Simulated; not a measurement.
A structure of (Na,Li)NbO3 alloy cell Li3NaNb4O12 (perovskite start) off equilibrium:

```yaml
crystal:
  lattice:
    - [3.93456, 3.97828, 0.19810]
    - [-3.77332, 3.81501, -0.00875]
    - [0.20349, 0.18809, 7.75830]
  atoms:
    - { symbol: Li, position: [0.92258, 0.99362, 0.95860] }
    - { symbol: Li, position: [0.91543, 0.98937, 0.45861] }
    - { symbol: Li, position: [0.41878, 0.50274, 0.95768] }
    - { symbol: Na, position: [0.46019, 0.49794, 0.47452] }
    - { symbol: Nb, position: [0.49028, 0.99577, 0.24065] }
    - { symbol: Nb, position: [0.48322, 0.99589, 0.74703] }
    - { symbol: Nb, position: [0.99695, 0.49652, 0.23703] }
    - { symbol: Nb, position: [0.98028, 0.49635, 0.74287] }
    - { symbol: O, position: [0.53884, 0.88616, 0.00619] }
    - { symbol: O, position: [0.53544, 0.08478, 0.50928] }
    - { symbol: O, position: [0.03492, 0.61117, 0.00571] }
    - { symbol: O, position: [0.02178, 0.38911, 0.50891] }
    - { symbol: O, position: [0.22281, 0.80275, 0.31606] }
    - { symbol: O, position: [0.32264, 0.69033, 0.72301] }
    - { symbol: O, position: [0.83063, 0.19592, 0.20577] }
    - { symbol: O, position: [0.70868, 0.30506, 0.82092] }
    - { symbol: O, position: [0.33498, 0.31243, 0.20637] }
    - { symbol: O, position: [0.21346, 0.20169, 0.82065] }
    - { symbol: O, position: [0.73792, 0.71789, 0.31084] }
    - { symbol: O, position: [0.82963, 0.81289, 0.71087] }
```

All values below come from PBE (plane waves to 420 eV, PAW). No spin–orbit coupling; the runs are not spin-polarised. Its k-point mesh 4×4×3, Fermi–Dirac width 0.01 eV.

### Question
What forces act on the atoms (eV/Å, in the order given), and what is the pressure?

### Answer
| atom | Fx | Fy | Fz |
|---|---|---|---|
| Li1 | 0.001 | -0.013 | -0.003 |
| Li2 | -0.002 | 0.031 | -0.005 |
| Li3 | 0.018 | 0.000 | -0.014 |
| Na4 | -0.034 | 0.002 | -0.006 |
| Nb5 | -0.182 | -0.245 | -0.206 |
| Nb6 | -0.083 | -0.225 | -0.131 |
| Nb7 | -0.141 | -0.168 | -0.274 |
| Nb8 | -0.162 | -0.197 | -0.133 |
| O9 | -0.248 | 0.054 | 0.359 |
| O10 | 0.009 | -0.193 | 0.351 |
| O11 | 0.038 | -0.244 | 0.396 |
| O12 | -0.238 | 0.055 | 0.386 |
| O13 | 0.087 | 0.432 | -0.212 |
| O14 | -0.234 | 0.386 | 0.025 |
| O15 | -0.216 | 0.391 | 0.095 |
| O16 | 0.088 | 0.354 | -0.240 |
| O17 | 0.277 | -0.231 | 0.040 |
| O18 | 0.338 | 0.029 | -0.243 |
| O19 | 0.350 | 0.009 | -0.206 |
| O20 | 0.335 | -0.228 | 0.022 |

Pressure: -4.68 GPa.
